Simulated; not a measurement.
**Size effects in chalcogenides**

Electron-phonon Boltzmann transport at 300 K by PBEsol, DFPT electron-phonon coupling, linearised Boltzmann equation (plane waves, PAW, scalar-relativistic); copper at the same level is the yardstick. All are cubic, so ρ₀ is the same in every direction.

```csv
Metal,ρ₀ (μΩ·cm),ℓ (nm),remarks
LaS (Fm-3m),13.9,8.43,eigensolver warning
CuS (F-43m),17.2,5.03,-
LaSe (Fm-3m),17.9,7.12,-
InTe (Fm-3m),18.8,6.59,-
YS (Fm-3m),19.6,5.23,-
LaTe (Fm-3m),23.6,6.25,eigensolver warning
YSe (Fm-3m),30.1,3.72,-
Cu (Fm-3m),1.66,40.5,-
```

Third figures are kept for the arithmetic; halving the electron mesh moves ρ₀ by up to 8 % at 300 K and ℓ by up to 6 % (the most at any temperature). Wires: ρ = ρ₀ {1 + (3/4)(1 − p) ℓ/d + (3/2) [R/(1 − R)] ℓ/D}, with p = 0.2, R = 0.15, D = d, so that ρ = ρ₀(1 + 0.865 ℓ/d).

Work out ρ₀ℓ and the resistivity at d = 8 nm, and order the metals.


| Metal | ρ₀ℓ (10⁻¹⁶ Ω·m²) | ρ at 8 nm (μΩ·cm) | over bulk | over Cu wire |
|---|---|---|---|---|
| Cu (Fm-3m) | 6.72 | 8.9 | 5.4 | 1.00 |
| CuS (F-43m) | 8.7 | 27 | 1.54 | 3.0 |
| LaS (Fm-3m) | 11.7 | 27 | 1.91 | 3.0 |
| YS (Fm-3m) | 10.3 | 31 | 1.57 | 3.4 |
| LaSe (Fm-3m) | 12.7 | 32 | 1.77 | 3.5 |
| InTe (Fm-3m) | 12.4 | 32 | 1.71 | 3.6 |
| LaTe (Fm-3m) | 14.8 | 40 | 1.68 | 4.4 |
| YSe (Fm-3m) | 11.2 | 42 | 1.40 | 4.7 |

The mesh changes leave each wire value uncertain by up to 9 %, so closer neighbours may swap. For Cu (Fm-3m), d lies under 0.3 ℓ, where the formula is only a guide.

By these numbers, which of them overtake unlined copper as the wire narrows, and where?

Never lower, with neither ρ₀ nor ρ₀ℓ under copper's: LaS (Fm-3m), CuS (F-43m), LaSe (Fm-3m), InTe (Fm-3m), YS (Fm-3m), LaTe (Fm-3m), YSe (Fm-3m).

What does the set show about ρ₀, ℓ and their product?

Among the 7 candidates, copper apart, ρ₀ spans a factor of 2.2 and ρ₀ℓ a factor of 1.70; the rank correlation of ρ₀ with ℓ is -0.61. The product varies less than ρ₀ here but is far from constant, so the band structures differ too. These spans alone don't separate their part in ρ₀ from that of scattering, as ℓ holds both the electrons' velocities and their lifetimes. The lowest product among them is that of CuS (F-43m), 1.29 times copper's.

The formula is the first-order form of the Fuchs-Sondheimer and Mayadas-Shatzkes models for a square wire of an isotropic metal and fails where d lies far under ℓ. p, R and D are assumed, not computed. With a current-weighted ℓ the product lies above the one-path value, by more the wider the paths spread. Only harmonic phonons scatter in ρ₀; disorder, surface states and the phase's stability aren't judged.

Formula and space group known from diffraction (Crystallography Open Database), not checked to be the room-temperature form: InTe (Fm-3m), LaS (Fm-3m), LaSe (Fm-3m), LaTe (Fm-3m), YS (Fm-3m), YSe (Fm-3m). Computed structure with no diffraction record at hand here (it may be known, metastable or hypothetical): CuS (F-43m).
